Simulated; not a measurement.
Adsorption energy and surface dipole of O on the 1x1 (0001) surface of hcp Co, ferromagnetic, one in a 1x1 cell, started at the site 'hollow Co-Co-Co over Co at depth 2.0 Å', worked from the runs' numbers; total energies count from the potentials' own zero.

The numbers are results of PBE (plane waves to 420 eV, PAW), not measurements.

Model: slab of 4 Co layers, one atom each, 6.0 Å thick at the start under the adsorbate (thin: gaps and levels are the slab's own), 14x14x1 mesh, Fermi-Dirac 0.1 eV, dipole correction, 2 atoms held, the rest relaxed; start symmetry kept, larger cells not searched; spin-polarised, no spin-orbit, no U, no dispersion correction. At the end it is bonded to 3 Co, and the top Co layer has nearly lost its moment (0.25 μB an atom, against 1.7 to 1.8 μB in the layers below). In PBE it is, or lies within 0.03 eV of, the lowest of the starts that converged.

| quantity | value |
|---|---|
| slab with the adsorbate | -21069.751 eV |
| clean slab, same cell and mesh | -20503.174 eV |
| reference, ½ O2(g) | -564.968 eV |
| area of the cell | 5.38 Å² |
| change of the step from the bottom to the top vacuum level | 1.675 eV |

Q: What is the adsorption energy against this reference?

A: E(slab + adsorbate) − E(slab) − E(reference) = -1.61 eV, so in this state the adsorbate is more stable than in the reference, at a coverage of 18.58 a nm².

Q: What dipole does adsorption add to the slab along the outward normal (Helmholtz relation, ε₀ = 0.005526 e/(V·Å))?

A: p = −ε₀·A·ΔV = -0.050 e·Å = -0.24 D; its negative end points to the vacuum, which raises the vacuum level.
